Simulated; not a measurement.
# zinc-blende GaP: the defect H interstitial

Method: PBE, PAW (plane waves to 420 eV). A 2×2×2 supercell of 64 sites was used; the energies come from a 2×2×2 shifted sampling of its zone. Site at the start: void with 4P nearest. Energies of charged states are corrected for periodic images (point charge plus alignment at distant sites). Dielectric constants: PBE linear response of the host. Host gap at this level: 1.57 eV. A cell of this size leaves errors of a few tenths of an eV. The semilocal functional narrows the gap, so deep levels can fall outside it. Spin–orbit coupling is left out. Each state is the lowest found from this one starting void. Other sites, such as the bond centre and the void with 4Ga nearest, aren't compared here and can lie lower for some charges, so the levels hold for this site only and don't show whether neutral H is ever the stable charge state.

The name describes the start; the neighbours show where the atoms ended.

Charges from +1 to −1 were run; one beyond them could lie lower near a band edge.

```csv
charge,moment (μB),largest move off a lattice site (Å),neighbours of the last H atom of the defect at the end (Å),image correction with alignment (eV)
+1,not spin-polarised,0.35,"P 1.44, Ga 2.52, Ga 2.52, Ga 2.52, P 2.74, P 2.74, P 2.74",0.13
0,1.0,0.31,"P 1.50, Ga 2.56, Ga 2.56, Ga 2.56, P 2.66, P 2.66, P 2.66",0.00
−1,not spin-polarised,0.48,"P 1.56, P 2.54, P 2.55, P 2.56, Ga 2.63, Ga 2.64, Ga 2.64",0.09
```

Transition levels above the valence-band maximum: ε(+1/0) = 0.78 eV; ε(0/−1) = 1.05 eV. On the lower envelope of the bound states, inside the gap: (+1/0) at 0.78 eV; (0/−1) at 1.05 eV.
